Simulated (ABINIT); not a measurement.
Input and output of a self-consistent single point for TlBr (Pm-3m, 2 atoms in the cell) (ABINIT)

Method: LDA (PW92), norm-conserving pseudopotentials (PseudoDojo nc-sr-04 LDA standard) (plane waves; ABINIT).

This input was run:

```
# TlBr, PseudoDojo nc-sr-04 LDA standard
pp_dirpath "./"
pseudos "Tl.upf, Br.upf"
acell 3*1.0
rprim
         7.5626272590    0.0000000000    0.0000000000
         0.0000000000    7.5626272590    0.0000000000
         0.0000000000    0.0000000000    7.5626272590
natom 2
ntypat 2
znucl 81 35
typat 1 2
xcart
         0.0000000000    0.0000000000    0.0000000000
         2.0009850000    2.0009850000    2.0009850000
      Angstrom
ecut 31
occopt 3
tsmear 0.00036749
nband 15
kptopt 1
ngkpt 5 5 5
nshiftk 1
shiftk 0 0 0
nstep 50
tolvrs 1.0e-12
prtwf 0
prtden 0
prtvol 1
```

Output (repeated stretches shortened):

```
 Symmetries : space group Pm -3 m (#221); Bravais cP (primitive cubic)

 -outvars: echo values of preprocessed input variables --------
            acell      1.0000000000E+00  1.0000000000E+00  1.0000000000E+00 Bohr
             ecut      3.10000000E+01 Hartree
              ixc       -1012
         kptrlatt        5    0    0      0    5    0      0    0    5
          kptrlen      3.78131363E+01
            natom           2
            nband          15
            ngfft          40      40      40
             nkpt          10
            nstep          50
             nsym          48
           ntypat           2
           occopt           3
            rprim      7.5626272590E+00  0.0000000000E+00  0.0000000000E+00
                       0.0000000000E+00  7.5626272590E+00  0.0000000000E+00
                       0.0000000000E+00  0.0000000000E+00  7.5626272590E+00
          spgroup         221
           tolvrs      1.00000000E-12
           tsmear      3.67490000E-04 Hartree
            typat      1  2
             xred      0.0000000000E+00  0.0000000000E+00  0.0000000000E+00
                       5.0000000000E-01  5.0000000000E-01  5.0000000000E-01
            znucl       81.00000   35.00000

== DATASET  1 ==================================================================

 Real(R)+Recip(G) space primitive vectors, cartesian coordinates (Bohr,Bohr^-1):
 R(1)=  7.5626273  0.0000000  0.0000000  G(1)=  0.1322292  0.0000000  0.0000000
 R(2)=  0.0000000  7.5626273  0.0000000  G(2)=  0.0000000  0.1322292  0.0000000
 R(3)=  0.0000000  0.0000000  7.5626273  G(3)=  0.0000000  0.0000000  0.1322292
 Unit cell volume ucvol=  4.3253184E+02 bohr^3
 Angles (23,13,12)=  9.00000000E+01  9.00000000E+01  9.00000000E+01 degrees

 getcut: wavevector=  0.0000  0.0000  0.0000  ngfft=  40  40  40
         ecut(hartree)=     31.000   => boxcut(ratio)=   2.11029

12 -1012 2 -1 1936                            pspcod,pspxc,lmax,lloc,mmax
     nproj     2     2     2

12 -1012 2 -1 1084                            pspcod,pspxc,lmax,lloc,mmax
     nproj     2     2     2

   9.47377940E+02                                ecore*ucvol(ha*bohr**3)

_setup2: Arith. and geom. avg. npw (full set) are    3562.232    3562.205

--- !BeginCycle
solver: {iscf: 7, nstep: 50, nline: 4, wfoptalg: 0, }
tolerances: {tolvrs: 1.00E-12, }
...

     iter   Etot(hartree)      deltaE(h)  residm     vres2
 ETOT  1  -76.322559246886    -7.632E+01 1.984E-01 8.912E+01
 ETOT  2  -76.505602968228    -1.830E-01 3.891E-02 1.575E+01
 ETOT  3  -76.509635586384    -4.033E-03 1.892E-03 7.832E-01
 ETOT  4  -76.509705089871    -6.950E-05 9.933E-04 3.518E-02
 ETOT  5  -76.509709607940    -4.518E-06 3.415E-04 1.471E-03
 ETOT  6  -76.509709932684    -3.247E-07 1.541E-04 2.995E-04
 ETOT  7  -76.509709985902    -5.322E-08 6.063E-05 7.333E-06
 ETOT  8  -76.509709987313    -1.411E-09 2.329E-05 7.312E-08
 ETOT  9  -76.509709987331    -1.771E-11 2.617E-05 9.281E-11
 ETOT 10  -76.509709987327     3.524E-12 1.768E-05 1.471E-12
 ETOT 11  -76.509709987326     1.506E-12 1.981E-05 4.801E-15

 At SCF step   11       vres2   =  4.80E-15 < tolvrs=  1.00E-12 =>converged.

 Cartesian components of stress tensor (hartree/bohr^3)
  sigma(1 1)=  1.04861916E-04  sigma(3 2)=  0.00000000E+00
  sigma(2 2)=  1.04861916E-04  sigma(3 1)=  0.00000000E+00
  sigma(3 3)=  1.04861916E-04  sigma(2 1)=  0.00000000E+00

 ----iterations are completed or convergence reached----

 reduced coordinates (array xred) for    2 atoms
       0.000000000000      0.000000000000      0.000000000000
       0.500000000000      0.500000000000      0.500000000000
 cartesian forces (eV/Angstrom) at end:
    1     -0.00000000000000    -0.00000000000000    -0.00000000000000
    2     -0.00000000000000    -0.00000000000000    -0.00000000000000
 frms,max,avg= 0.0000000E+00 0.0000000E+00   0.000E+00  0.000E+00  0.000E+00 e/A
 length scales=  1.000000000000  1.000000000000  1.000000000000 bohr
              =  0.529177208590  0.529177208590  0.529177208590 angstroms
 Fermi (or HOMO) energy (hartree) =   0.09053   Average Vxc (hartree)=  -0.35156
 Eigenvalues (hartree) for nkpt=  10  k points:
 kpt#   1, nband= 15, wtk=  0.00800, kpt=  0.0000  0.0000  0.0000 (reduced coord)
  -0.43725   -0.30198   -0.30198   -0.29571   -0.29571   -0.29571   -0.10980    0.02059
   0.02059    0.02059    0.31964    0.31964    0.32334    0.32334    0.32334
      occupation numbers for kpt#   1
   2.00000    2.00000    2.00000    2.00000    2.00000    2.00000    2.00000    2.00000
   2.00000    2.00000    0.00000    0.00000    0.00000    0.00000    0.00000
 prteigrs : prtvol=0 or 1, do not print more k-points.

--- !EnergyTerms
comment             : Components of total free energy in Hartree
kinetic             :  3.57015622045834E+01
hartree             :  1.41149401317541E+01
xc                  : -2.40773091856247E+01
Ewald energy        : -5.05434930805366E+01
psp_core            :  2.19030795610499E+00
local_psp           : -4.56557697618238E+01
non_local_psp       : -8.23994825178330E+00
internal            : -7.65097099873259E+01
'-kT*entropy'       :  3.13595454118605E-16
total_energy        : -7.65097099873259E+01
total_energy_eV     : -2.08193508748240E+03
band_energy         : -3.95273279398630E+00
...

-Cartesian components of stress tensor (GPa)         [Pressure= -3.0851E+00 GPa]
- sigma(1 1)=  3.08514356E+00  sigma(3 2)=  0.00000000E+00
- sigma(2 2)=  3.08514356E+00  sigma(3 1)=  0.00000000E+00
- sigma(3 3)=  3.08514356E+00  sigma(2 1)=  0.00000000E+00

 Calculation completed.
```

The run converged in 11 iterations.

The starting cell has typed, rounded lattice constants, without a prior relaxation at this level. Its lattice was rescaled by up to half a per cent. With a pressure of about -3 GPa the cell is away from its equilibrium volume at this level.

Cost on one core of a shared machine: roughly 40 s.
